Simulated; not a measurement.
Structure of amorphous Al₂₈O₄₃K₂ (periodic cell):

```xyz
73
Lattice="9.2275 0.0732 0.0224 0.0732 9.4164 -0.4555 0.0224 -0.4555 9.5727" Properties=species:S:1:pos:R:3 pbc="T T T"
Al     7.7555     0.7702     7.1614
Al     0.7647     2.7318     8.1089
Al     0.3902     0.4448     0.1488
Al     6.4993     0.8085     2.1975
Al     1.6884     7.6373     3.3681
Al     0.2061     7.4770     5.7707
Al     5.2361     0.2871     8.6085
Al     4.9851     5.6219     7.5864
Al     5.9124     3.1190     7.2505
Al     8.0443     4.7988     6.8797
Al     6.4789     5.3379     0.3359
Al     8.3794     7.8473     1.4534
Al     3.3136     0.9159     1.4346
Al     7.7823     2.7341     4.6172
Al     3.7057     5.4717     2.0486
Al     3.0451     7.7415     7.2535
Al     3.7628     2.9804     9.3802
Al     0.3107     2.3887     2.1797
Al     4.9313     7.7762     0.3546
Al     7.5850     2.9282     0.0914
Al     2.2034     7.5699     0.3637
Al     3.6395     5.4055     4.7710
Al     0.8729     0.8010     5.1350
Al     5.2313     3.2198     2.5854
Al     7.4527     7.5611     8.0957
Al     0.5017     5.0672     1.1863
Al     2.7115     3.0965     6.4641
Al     0.6859     4.7892     4.3895
O      2.1188     5.8252     0.8885
O      8.8283    -0.1584     5.9815
O      8.4897     8.5658    -0.1931
O      4.9310     4.1307     8.6559
O      5.1685     6.2970     1.3554
O      6.2607     4.7808     6.5418
O      6.6107     2.3072     3.4286
O      0.6691     4.1318     2.7209
O      1.4812     1.8364     6.3928
O      4.6606     1.4454     2.4884
O      4.4072     2.7410     6.3484
O      4.7461     4.6509     3.5948
O      0.1849     3.5063     0.3758
O      0.3476     6.5985     4.1675
O      7.2466     2.1662     6.1954
O      8.1566     6.0814     1.1541
O      5.8411     9.3208     0.1445
O      2.0082    -0.1755     4.3046
O      6.2524     6.4303     8.7380
O      4.2008     8.9871     7.0313
O      3.4924     8.5384     1.1998
O      8.3060     4.3911     4.9807
O      0.9005     7.8703     1.7484
O      0.0285     1.8560     3.9293
O      3.7094     3.7762     1.5332
O      8.0844     1.5907     1.3343
O      7.4523     3.9722     8.5606
O      3.0006     6.4377     3.4079
O      1.7568     8.2763     8.6517
O      7.2031     8.7030     2.4225
O      3.9017     1.6828    -0.0674
O      3.7353     6.6835     8.6472
O      6.3575     1.7197     8.4650
O      9.0110     1.2292     8.4270
O      8.3208     6.6409     6.8391
O      6.7870     8.8488     7.1547
O      2.2719     4.3119     5.1367
O      4.1701     6.2775     6.1744
O      1.8612     7.4349     6.0566
O      0.4040     4.1527     7.1949
O      6.4435     3.7748     1.2724
O      1.5114     1.2978     1.4019
O      2.4619     3.2068     8.2702
K      4.5102     0.3694     5.0608
K      6.6641     6.4708     4.0928
```

All values below come from PBE, scalar-relativistic without spin-orbit coupling (plane waves to 420 eV, PAW).

It comes from a melt-quench run on a machine-learned potential (CHGNet), relaxed afterwards by DFT. O atoms were pushed apart under 1.9 Å during the dynamics, to hinder bonds among them. The hot cell started wider than the set density and was brought back towards it in steps. It is the lowest in DFT energy of 2 quenches. It is a model cell: composition and starting density were chosen by hand, and all elements were melted together. No dispersion term was used. Its density started from a set value of 3.04 and ended at 3.04 g/cm³. Cooling (nominally 340 K/ps over its main leg) ran many orders faster than in experiment, which tends to leave more defects and strain. Values belong to this one cell and scatter from quench to quench. The volume was held where the preparation left it and the shape relaxed, at a PBE pressure of 2.3 GPa. Stress components on the final sampling reach 2.3 GPa.

Bonds are counted up to Al-Al 2.66 Å, Al-O 2.36 Å, Al-K 3.56 Å, O-O 1.58 Å, O-K 3.23 Å, K-K 4.47 Å. Two cations that share two anions don't count as bonded, nor two that share one unless they lie closer than Al-Al 2.59 Å, Al-K 3.47 Å, K-K 4.34 Å.

Problem. Give the coordination numbers, mean bond lengths and angles.

Solution. 
| Quantity | Value |
|---|---|
| Mean coordination of Al by anions | 4.68 (12 with 4, 13 with 5, 3 with 6); 2 close contacts or bonds to cations besides |
| Mean coordination of O | 3.30 (2 with 2, 26 with 3, 15 with 4) |
| Mean coordination of K by anions | 5.50 (1 with 4, 1 with 7); 4 close contacts or bonds to cations besides |
| Mean Al-O bond | 1.855 Å (spread 0.109 Å, 131 counted) |
| Mean O-K bond | 2.848 Å (spread 0.189 Å, 11 counted) |
| Mean Al-K close contact | 3.357 Å (spread 0.079 Å, 2 counted) |
| Mean K-K close contact | 3.947 Å (spread 0.000 Å, 1 counted) |
| Bond angle at Al | mean 106.6°, spread 24.3° |
| Bond angle at O | mean 113.0°, spread 16.1° |
| Bond angle at K | mean 99.8°, spread 35.0° |
